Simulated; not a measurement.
The parent structure is BeCl₂ (space group Ibam, No. 72; a = 5.674 Å, b = 10.537 Å, c = 5.197 Å; made of chains). Axes: x, y, z lie along a, b, c of the conventional cell.

Now apply this change: the symmetric strain tensor [0.0050 -0.0140 0.0005; -0.0140 0.0031 0.0012; 0.0005 0.0012 -0.0043], atoms relaxed at fixed cell.

Levels (PAW): PBEsol (420 eV, no spin-orbit coupling); HSE06 (420 eV, scalar-relativistic without spin-orbit coupling).

The geometry is relaxed with PBEsol.

```
Quantity           Value
---------------  -------
PBEsol band gap  6.31 eV
```

With HSE06 at the same geometry, the band gap rises by 1.466 eV, from 6.31 eV to 7.77 eV.

Single points use the geometry relaxed with PBEsol. The hybrid gap comes from the SCF mesh plus the semilocal run's edge points and a few special points and is an upper bound. Stability against distortions was not tested. No dispersion term is included in the PBEsol runs.
